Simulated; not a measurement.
**What tensor shear ε_xz = +2.00 % does to Y**

Base system: Y in the hcp (Mg type) structure (space group P6_3/mmc, No. 194; a = 3.652 Å, c = 5.703 Å; relaxed with 0.1 eV smearing). Axes: x lies along a and z along c of the hexagonal cell.

Perturbation: a pure shear with ε_xz = ε_zx = 0.0200; the atoms relax in the strained cell.

Method: PBE (PAW, without spin-orbit coupling). Settings: 18×18×10 k-points, 0.1 eV Fermi–Dirac smearing.

```json
[
 {"quantity": "volume per atom", "base": "32.94 Å³", "changed": "32.93 Å³", "shift": "-0.01 Å³"},
 {"quantity": "space group", "base": "P6_3/mmc (No. 194)", "changed": "C2/c (No. 15)", "shift": "–"},
 {"quantity": "shortest interatomic distance", "base": "3.546 Å", "changed": "3.490 Å", "shift": "-0.056 Å"},
 {"quantity": "energy relative to the base (free energy F)", "base": "0 meV/atom", "changed": "+4.1 meV/atom", "shift": "+4.1 meV/atom"},
 {"quantity": "pressure (mean of the normal stresses, compression positive)", "base": "0.0 GPa", "changed": "0.0 GPa", "shift": "0.0 GPa"},
 {"quantity": "band gap", "base": "zero", "changed": "zero", "shift": "–"},
 {"quantity": "stress (xx, yy, zz, yz, xz, xy; compression positive)", "base": "–", "changed": "(0.0, 0.0, 0.1, 0.0, -1.0, 0.0) GPa", "shift": "–"}
]
```

Final structure:

```
Y
1.0
    3.65235     0.00000     0.07305
   -1.82617     3.16303    -0.03652
    0.11406     0.00000     5.70294
Y
2
Direct
  0.66602   0.33205   0.75000
  0.33398   0.66795   0.25000
```

No phonon test of stability was made. The final runs are not spin-polarised.
